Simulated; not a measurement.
# BN: response to strain

The parent structure is BN in the h-BN type structure (space group P6_3/mmc, No. 194; layered, stacked along the Cartesian z axis).

```
BN
1.0
    2.50644     0.00000     0.00000
   -1.25322     2.17064     0.00000
    0.00000     0.00000     6.61469
B N
2 2
Direct
  0.33333   0.66667   0.25000
  0.66667   0.33333   0.75000
  0.33333   0.66667   0.75000
  0.66667   0.33333   0.25000
```

Cartesian axes are those of the cell as printed.

Strains are applied to the cell and any free atomic positions relax; under stress the whole cell relaxes.

Levels (PAW): PBE-D3(BJ) (420 eV, scalar-relativistic without spin-orbit coupling); r2SCAN+rVV10 (500 eV, without spin-orbit coupling).

The base cell above is that of PBE-D3(BJ); each level relaxes its own structures.

| case | band gap, PBE-D3(BJ) | band gap, r2SCAN+rVV10 |
|---|---|---|
| uniaxial strain ε_xx = −0.88 % | 4.23 eV | 4.72 eV |
| uniaxial strain ε_yy = −0.84 % | 4.24 eV | … |
| strain tensor (xx, yy, zz, yz, xz, xy) = (+0.44, +0.73, −2.27, −0.31, +0.60, −0.15) % | 4.15 eV | 4.66 eV |
| tensor shear ε_yz = +1.84 % | 4.22 eV | … |
| uniaxial stress, 8 GPa compression along x | 4.21 eV | 4.71 eV |

### Question
Some entries are withheld; estimate them.

### Answer

- uniaxial strain ε_yy = −0.84 %, band gap, r2SCAN+rVV10: 4.73 eV
- tensor shear ε_yz = +1.84 %, band gap, r2SCAN+rVV10: 4.72 eV

PBE-D3(BJ) lies below r2SCAN+rVV10 in every row, by 0.49 eV to 0.51 eV. Near ties aside, they put the cases in the same order.

Stability under load was not tested beyond the relaxation.
